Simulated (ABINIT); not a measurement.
## ABINIT run on a (001) slab of Hf (cut from a parent of space group no. 194; 2 atoms in the cell): self-consistent single point

Level of theory: PBE, norm-conserving pseudopotentials (PseudoDojo nc-sr-05 PBE standard) (plane waves; ABINIT).

The input file:

```
# Hf, PseudoDojo nc-sr-05 PBE standard
pp_dirpath "./"
pseudos "Hf.upf"
acell 3.2059499173 3.2059499173 16.5375960000 Angstrom
rprim
         1.0000000000    0.0000000060    0.0000000000
        -0.5000000052    0.8660254008    0.0000000000
         0.0000000000    0.0000000000    1.0000000000
natom 2
ntypat 1
znucl 72
typat 1 1
xred
         0.6666666667    0.3333333333    0.4232780000
         0.3333333333    0.6666666667    0.5767220000
ecut 789 eV
ixc 11
occopt 3
tsmear 0.1 eV
nband 17
kptopt 1
ngkpt 6 6 1
nshiftk 1
shiftk 0 0 0
nstep 50
toldfe 1.0e-09
diemac 20
prtwf 0
prtden 0
enunit 1
```

The program printed (abridged):

```
 Symmetries : space group P-3 m 1 (#164); Bravais hP (primitive hexag.)

 -outvars: echo values of preprocessed input variables --------
            acell      6.0583673394E+00  6.0583673394E+00  3.1251527336E+01 Bohr
           diemac      2.00000000E+01
             ecut      2.89952177E+01 Hartree
           enunit           1
              ixc          11
         kptrlatt        6    0    0      0    6    0      0    0    1
          kptrlen      3.63502040E+01
            natom           2
            nband          17
            ngfft          30      30     160
             nkpt           7
            nstep          50
             nsym          12
           ntypat           1
           occopt           3
            rprim      1.0000000000E+00  6.0000000000E-09  0.0000000000E+00
                      -5.0000000520E-01  8.6602540080E-01  0.0000000000E+00
                       0.0000000000E+00  0.0000000000E+00  1.0000000000E+00
          spgroup         164
           toldfe      1.00000000E-09 Hartree
           tsmear      3.67493254E-03 Hartree
            typat      1  1
             xred      6.6666666667E-01  3.3333333333E-01  4.2327800000E-01
                       3.3333333333E-01  6.6666666667E-01  5.7672200000E-01
            znucl       72.00000

== DATASET  1 ==================================================================

 Exchange-correlation functional for the present dataset will be:
  GGA: Perdew-Burke-Ernzerhof functional - ixc=11
 Citation for XC functional:
  J.P.Perdew, K.Burke, M.Ernzerhof, PRL 77, 3865 (1996)

 Real(R)+Recip(G) space primitive vectors, cartesian coordinates (Bohr,Bohr^-1):
 R(1)=  6.0583673  0.0000000  0.0000000  G(1)=  0.1650610  0.0952980  0.0000000
 R(2)= -3.0291837  5.2467000  0.0000000  G(2)= -0.0000000  0.1905960  0.0000000
 R(3)=  0.0000000  0.0000000 31.2515273  G(3)=  0.0000000  0.0000000  0.0319984
 Unit cell volume ucvol=  9.9337468E+02 bohr^3
 Angles (23,13,12)=  9.00000000E+01  9.00000000E+01  1.20000000E+02 degrees

 getcut: wavevector=  0.0000  0.0000  0.0000  ngfft=  30  30 160
         ecut(hartree)=     28.995   => boxcut(ratio)=   2.04437

12 -101130 3 -1 1656                          pspcod,pspxc,lmax,lloc,mmax
     nproj     2     2     2     2

   1.05332659E+03                                ecore*ucvol(ha*bohr**3)

_setup2: Arith. and geom. avg. npw (full set) are    7403.083    7403.050

--- !BeginCycle
solver: {iscf: 7, nstep: 50, nline: 4, wfoptalg: 0, }
tolerances: {toldfe: 1.00E-09, }
...

     iter   Etot(hartree)      deltaE(h)  residm     vres2
 ETOT  1  -112.55765894183    -1.126E+02 9.630E-02 3.925E+03
 ETOT  2  -112.74863547708    -1.910E-01 1.853E-03 1.103E+02
 ETOT  3  -112.75295020917    -4.315E-03 9.417E-04 1.596E+02
 ETOT  4  -112.75357528757    -6.251E-04 3.954E-04 1.024E+02
 ETOT  5  -112.75387810674    -3.028E-04 2.288E-04 7.261E+01
 ETOT  6  -112.75411199509    -2.339E-04 1.194E-04 4.792E+01
   [... 22 lines left out ...]
 ETOT 29  -112.75444450025     4.277E-09 7.917E-10 2.682E-03
 ETOT 30  -112.75444450327    -3.015E-09 1.547E-10 1.312E-03
 ETOT 31  -112.75444450462    -1.353E-09 2.681E-10 2.665E-04
 ETOT 32  -112.75444450529    -6.707E-10 9.630E-11 1.155E-05
 ETOT 33  -112.75444450539    -1.013E-10 5.460E-11 6.833E-06

 At SCF step   33, etot is converged :
  for the second time, diff in etot=  1.013E-10 < toldfe=  1.000E-09

 Cartesian components of stress tensor (hartree/bohr^3)
  sigma(1 1)=  8.88246414E-05  sigma(3 2)=  0.00000000E+00
  sigma(2 2)=  8.88246414E-05  sigma(3 1)=  0.00000000E+00
  sigma(3 3)=  1.03538627E-04  sigma(2 1)=  5.13702694E-15

 ----iterations are completed or convergence reached----

 reduced coordinates (array xred) for    2 atoms
       0.666666666667      0.333333333333      0.423278000000
       0.333333333333      0.666666666667      0.576722000000
 cartesian forces (eV/Angstrom) at end:
    1     -0.00000000000000     0.00000000000000     1.10137322879453
    2      0.00000000000000    -0.00000000000000    -1.10137322879453
 frms,max,avg= 6.3587813E-01 1.1013732E+00   0.000E+00  0.000E+00  0.000E+00 e/A
 length scales=  6.058367339444  6.058367339444 31.251527336305 bohr
              =  3.205949917300  3.205949917300 16.537596000000 angstroms
 Fermi (or HOMO) energy (eV) =   0.37071   Average Vxc (eV)=  -4.83180
 Eigenvalues (   eV  ) for nkpt=   7  k points:
 kpt#   1, nband= 17, wtk=  0.02778, kpt=  0.0000  0.0000  0.0000 (reduced coord)
 -61.92636  -61.89371  -30.77588  -30.37097  -30.24982  -30.24982  -30.19020  -30.19020
  -5.89126   -3.96691    0.23066    0.70212    1.07629    1.55993    1.55993    1.82354
   1.82354
 prteigrs : prtvol=0 or 1, do not print more k-points.

--- !EnergyTerms
comment             : Components of total free energy in Hartree
kinetic             :  2.87143096189081E+01
hartree             :  1.61123533589966E+02
xc                  : -2.83662815985230E+01
Ewald energy        :  8.05926817634763E+01
psp_core            :  1.06035176007254E+00
local_psp           : -3.61322062853503E+02
non_local_psp       :  5.44824350392420E+00
internal            : -1.12749224215679E+02
'-kT*entropy'       : -5.22028971554331E-03
total_energy        : -1.12754444505394E+02
total_energy_eV     : -3.06820447135735E+03
band_energy         : -2.29610334971553E+01
...

-Cartesian components of stress tensor (GPa)         [Pressure= -2.7576E+00 GPa]
- sigma(1 1)=  2.61331073E+00  sigma(3 2)=  0.00000000E+00
- sigma(2 2)=  2.61331073E+00  sigma(3 1)=  0.00000000E+00
- sigma(3 3)=  3.04621106E+00  sigma(2 1)=  1.51136525E-10

 Calculation completed.
```

The run converged in 33 iterations.

The starting cell has typed, rounded lattice constants, without a prior relaxation at this level. The slab is cut from that crystal, and its faces are unrelaxed. Its lattice was rescaled by up to half a per cent. Forces in this geometry exceed 1 eV/Å.

Cost on one core of a shared machine: roughly 2 min.
